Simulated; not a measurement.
The starting structures come from a database of crystals and need not be the phases stable at ambient conditions.

 Where the default PAW files enter, the runs use the earlier of the program's two default sets.

Input:

```
CELL_PARAMETERS angstrom
      4.74978     0.00000     0.00000
      0.00000     5.11724     0.00000
      0.00000     0.00000     8.83457
ATOMIC_POSITIONS crystal
  Li 0.00000 0.50000 0.00000
  Li 0.50000 0.00000 0.00000
  Li 0.50000 0.00000 0.50000
  Li 0.00000 0.50000 0.50000
  Ta 0.44176 0.44892 0.25000
  Ta 0.55824 0.55108 0.75000
  Ta 0.94176 0.05108 0.75000
  Ta 0.05824 0.94892 0.25000
  O  0.69853 0.12030 0.25000
  O  0.30147 0.87970 0.75000
  O  0.19853 0.37970 0.75000
  O  0.80147 0.62030 0.25000
  O  0.21101 0.20684 0.10592
  O  0.78899 0.79316 0.89408
  O  0.71101 0.29316 0.89408
  O  0.28899 0.70684 0.10592
  O  0.28899 0.70684 0.39408
  O  0.71101 0.29316 0.60592
  O  0.78899 0.79316 0.60592
  O  0.21101 0.20684 0.39408
```

Space group of this cell: Pnma. The cell is taken as given; by PBEsol its mean pressure is -6.9 GPa.

The current runs along the normal of the first two printed vectors. All runs by the program, plane waves and PAW, without spin-orbit coupling; the base is PBEsol.

```
run                                                      mean pressure (GPa)  gap (eV)  mid-gap κ (1/Å)
-------------------------------------------------------  -------------------  --------  ---------------
base                                                                    -6.9      2.47            0.350
all lengths scaled by 0.98                                               6.6         …                …
all lengths scaled by 1.02                                             -17.0         …                …
lda in place of pbesol                                                 -12.2      2.39            0.342
lengths across the current scaled by 0.98, ions clamped                  3.0      2.56            0.351
lengths across the current scaled by 1.02, ions clamped                -14.9      2.36            0.348
lengths along the current scaled by 0.97, ions clamped                  -2.4      2.57            0.342
lengths along the current scaled by 1.03, ions clamped                 -10.7         …                …
```

Task: What belongs in the gaps?

Result: 
- all lengths scaled by 0.98, gap (eV): 2.63
- all lengths scaled by 0.98, mid-gap κ (1/Å): 0.345
- all lengths scaled by 1.02, gap (eV): 2.30
- all lengths scaled by 1.02, mid-gap κ (1/Å): 0.354
- lengths along the current scaled by 1.03, ions clamped, gap (eV): 2.37
- lengths along the current scaled by 1.03, ions clamped, mid-gap κ (1/Å): 0.358
